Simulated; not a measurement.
Take ScF3 in the ReO3 type structure (space group Pm-3m, No. 221; a = 4.020 Å) as the base. Axes: x, y, z lie along the cube axes.

Perturbation: the symmetric strain tensor [0.0047 -0.0226 -0.0020; -0.0226 -0.0119 -0.0119; -0.0020 -0.0119 0.0063]; the atoms relax in the strained cell.

Levels (PAW): PBEsol (420 eV, no spin-orbit coupling); r2SCAN (500 eV, no spin-orbit coupling).

The geometry is relaxed with PBEsol.

| Quantity | Result |
|---|---|
| PBEsol smallest direct gap | 6.67 eV |
| PBEsol pressure | 0.13 GPa |
| PBEsol lowest conduction level above the VBM at special points | Γ 6.19 eV; X 6.23 eV; Y 6.24 eV; Z 6.25 eV |

Task: What does r2SCAN give at this geometry for the smallest direct gap, pressure and lowest conduction level above the VBM at special points?

Result: The smallest direct gap grows by 0.754 eV to 7.43 eV; the pressure rises by 0.75 GPa to 0.88 GPa; the lowest conduction level above the VBM at special points goes from Γ 6.19 eV; X 6.23 eV; Y 6.24 eV; Z 6.25 eV to Γ 6.95 eV; X 6.99 eV; Y 6.99 eV; Z 7.01 eV.

Single points use the geometry relaxed with PBEsol. Their cutoffs differ, which shifts pressures a little. Whether these cells are dynamically stable was not tested. The base started in R32 and relaxed to Pm-3m at this level. The final runs are not spin-polarised. k-point labels follow each cell's own Brillouin zone.
